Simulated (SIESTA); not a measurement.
# Worked example: self-consistent single point of GaP (F-43m, 2 atoms in the cell) in SIESTA

Level of theory: GGA PBE, numerical atomic orbitals TZP, PseudoDojo PBE standard norm-conserving potentials (rewritten from UPF to PSML) (SIESTA).

Input as run:

```
# files in the folder: Ga.psml P.psml (PseudoDojo PBE standard)
SystemName  GaP
SystemLabel gap

NumberOfAtoms                2
NumberOfSpecies              2
%block ChemicalSpeciesLabel
  1 31 Ga
  2 15 P
%endblock ChemicalSpeciesLabel
LatticeConstant              3.853732 Ang
%block LatticeVectors
     0.000000000    0.707106773    0.707106773
     0.707106773    0.000000000    0.707106773
     0.707106773    0.707106773    0.000000000
%endblock LatticeVectors
AtomicCoordinatesFormat      Fractional
%block AtomicCoordinatesAndAtomicSpecies
     0.000000000    0.000000000    0.000000000  1
     0.250000000    0.250000000    0.250000000  2
%endblock AtomicCoordinatesAndAtomicSpecies

XC.functional                GGA
XC.authors                   PBE
PAO.BasisSize                TZP
PAO.EnergyShift              0.01 Ry
MeshCutoff                   350 Ry
%block kgrid.MonkhorstPack
    5   0   0  0.0
    0   5   0  0.0
    0   0   5  0.0
%endblock kgrid.MonkhorstPack
OccupationFunction           FD
ElectronicTemperature        10.0 meV

MaxSCFIterations             150
SCF.Mixer.Method             Pulay
SCF.Mixer.Weight             0.1
SCF.Mixer.History            6
SCF.DM.Tolerance             1.0E-04
Diag.ParallelOverK           true
WriteForces                  true
```

The program printed (abridged):

```
reinit: Reading from file input.fdf

reinit: System Name: GaP
reinit: System Label: gap

coor:   Atomic-coordinates input format  =     Fractional

siesta: Atomic coordinates (Bohr) and species
siesta:      0.00000   0.00000   0.00000  1        1
siesta:      2.57475   2.57475   2.57475  2        2

siesta: System type = bulk

initatomlists: Number of atoms, orbitals, and projectors:      2    39    36

siesta: ******************** Simulation parameters ****************************
redata: Spin configuration                          = none
redata: Time-Reversal Symmetry                      = T
redata: Number of Atomic Species                    =        2
redata: Mesh Cutoff                                 =   350.0000 Ry
redata: Net charge of the system                    =     0.0000 |e|
redata: Min. number of SCF Iter                     =        0
redata: Max. number of SCF Iter                     =      150
redata: SCF convergence failure will abort job
redata: SCF mix quantity                            = Hamiltonian
redata: Mix DM or H after convergence               =   F
redata: Recompute H after scf cycle                 =   F
redata: Mix DM in first SCF step                    =   T
redata: No kicks to SCF
redata: DM Mixing Weight for Kicks                  =     0.5000
redata: Require Harris convergence for SCF          =   F
redata: Harris energy tolerance for SCF             =     0.000100 eV
redata: Require DM convergence for SCF              =   T
redata: DM tolerance for SCF                        =     0.000100
redata: Require EDM convergence for SCF             =   F
redata: EDM tolerance for SCF                       =     0.001000 eV
redata: Require H convergence for SCF               =   T
redata: Hamiltonian tolerance for SCF               =     0.001000 eV
redata: Require (free) Energy convergence for SCF   =   F
redata: (free) Energy tolerance for SCF             =     0.000100 eV
redata: Using DFT-D3 dispersion                     =   F
redata: Using Saved Data (generic)                  =   F
redata: Method of Calculation                       = Diagonalization
redata: Electronic Temperature                      =   116.0452 K
redata: Number of TDED substeps                     =        3
redata: Dynamics option                             = Single-point calculation
redata: Save all siesta data in one NC              =   F
redata: ***********************************************************************

%block SCF.Mixers
  Pulay
%endblock SCF.Mixers

%block SCF.Mixer.Pulay
  # Mixing method
  method pulay
  variant stable

  # Mixing options
  weight 0.1000
  weight.linear 0.1000
  history 6
%endblock SCF.Mixer.Pulay

DM_history_depth set to one: no extrapolation allowed by default for geometry relaxation
Size of DM history Fstack: 1
Total number of electrons:    18.000000
Total ionic charge:    18.000000

* ProcessorY, Blocksize:    1  40

* Orbital distribution balance (max,min):    39    39

 Kpoints in:           75 . Kpoints trimmed:           63

siesta: k-grid: Number of k-points = 63
siesta: k-points from Monkhorst-Pack grid
siesta: k-cutoff (effective) =     9.634 Ang
siesta: k-point supercell and displacements
siesta: k-grid:     5     0     0      0.000
siesta: k-grid:     0     5     0      0.000
siesta: k-grid:     0     0     5      0.000

diag: Algorithm                                     = D&C
diag: Parallel over k                               =   F
diag: Use parallel 2D distribution                  =   F
diag: Parallel block-size                           = 40
diag: Parallel distribution                         =     1 x     1
diag: Used triangular part                          = Lower
diag: Absolute tolerance                            =  0.100E-15
diag: Orthogonalization factor                      =  0.100E-05
diag: Memory factor                                 =  1.0000

superc: Internal auxiliary supercell:     5 x     5 x     5  =     125
superc: Number of atoms, orbitals, and projectors:    250   4875   4500

                        Single-point calculation

superc: Internal auxiliary supercell:     5 x     5 x     5  =     125
superc: Number of atoms, orbitals, and projectors:    250   4875   4500

outcell: Unit cell vectors (Ang):
        0.000000    2.725000    2.725000
        2.725000    0.000000    2.725000
        2.725000    2.725000    0.000000

outcell: Cell vector modules (Ang)   :    3.853732    3.853732    3.853732
outcell: Cell angles (23,13,12) (deg):     60.0000     60.0000     60.0000
outcell: Cell volume (Ang**3)        :     40.4697
new_DM -- step:     1
Initializing Density Matrix...

Attempting to read DM from file... Failed...
DM filled with atomic data:

InitMesh: MESH = 36 x 36 x 36 = 46656
InitMesh: Mesh cutoff (required, used) =   350.000   361.772 Ry

stepf: Fermi-Dirac step function

        iscf     Eharris(eV)        E_KS(eV)     FreeEng(eV)     dDmax    Ef(eV) dHmax(eV)
   scf:    1    -2267.923667    -2268.820495    -2268.820495  1.733516 -4.002230  4.328190
   scf:    2    -2269.082287    -2268.955244    -2268.955244  0.028980 -4.148528  3.568550
   scf:    3    -2269.301577    -2269.187967    -2269.187967  0.102597 -3.181843  0.502649
   scf:    4    -2269.196284    -2269.192910    -2269.192910  0.034650 -3.674632  0.194003
   scf:    5    -2269.191800    -2269.192601    -2269.192601  0.014491 -3.399686  0.241255
   scf:    6    -2269.193845    -2269.193295    -2269.193295  0.010833 -3.561016  0.005526
   scf:    7    -2269.193276    -2269.193287    -2269.193287  0.000822 -3.541389  0.026542
   scf:    8    -2269.193302    -2269.193296    -2269.193296  0.000514 -3.556697  0.000275
   scf:    9    -2269.193296    -2269.193296    -2269.193296  0.000008 -3.556802  0.000100

SCF Convergence by DM+H criterion
max |DM_out - DM_in|         :     0.0000083190
max |H_out - H_in|      (eV) :     0.0001004804
SCF cycle converged after 9 iterations

Using DM_out to compute the final energy and forces

siesta: E_KS(eV) =            -2269.1933

siesta: E_KS - E_eggbox =     -2269.1933

siesta: Atomic forces (eV/Ang):
     1    0.000670    0.000670    0.000670
     2   -0.000667   -0.000667   -0.000667
   Tot    0.000003    0.000003    0.000003
   Max    0.000670
   Res    0.000668    sqrt( Sum f_i^2 / 3N )
   Max    0.000670    constrained

Stress tensor Voigt[x,y,z,yz,xz,xy] (kbar):      -17.51      -17.51      -17.51       -0.47       -0.47       -0.47
(Free)E + p*V (eV/cell)    -2268.7511
Target enthalpy (eV/cell)    -2269.1933

siesta: Program's energy decomposition (eV):
siesta: Ebs     =      -267.432029
siesta: Eions   =      2614.633044
siesta: Ena     =       196.625978
siesta: Ekin    =      1774.407621
siesta: Enl     =     -1009.353815
siesta: Eso     =         0.000000
siesta: Edftu   =         0.000000
siesta: DEna    =         9.437992
siesta: DUscf   =         0.475396
siesta: DUext   =         0.000000
siesta: Ex      =      -590.167578
siesta: Ec      =       -35.985846
siesta: Exc     =      -626.153424
siesta: Eharris =     -2269.193296
siesta: Etot    =     -2269.193296
siesta: FreeEng =     -2269.193296

siesta: Stress tensor (static) (eV/Ang**3):
siesta:    -0.010927   -0.000292   -0.000292
siesta:    -0.000292   -0.010927   -0.000292
siesta:    -0.000292   -0.000292   -0.010927

siesta: Cell volume =         40.469656 Ang**3

siesta: Pressure (static):
siesta:                Solid            Molecule  Units
siesta:           0.00011901          0.00011926  Ry/Bohr**3
siesta:           0.01092719          0.01094969  eV/Ang**3
siesta:          17.50728853         17.54333991  kBar
```

The run converged in 9 iterations.

The starting cell has typed, rounded lattice constants, without a prior relaxation at this level. Values carry the incompleteness of an atom-centred basis.
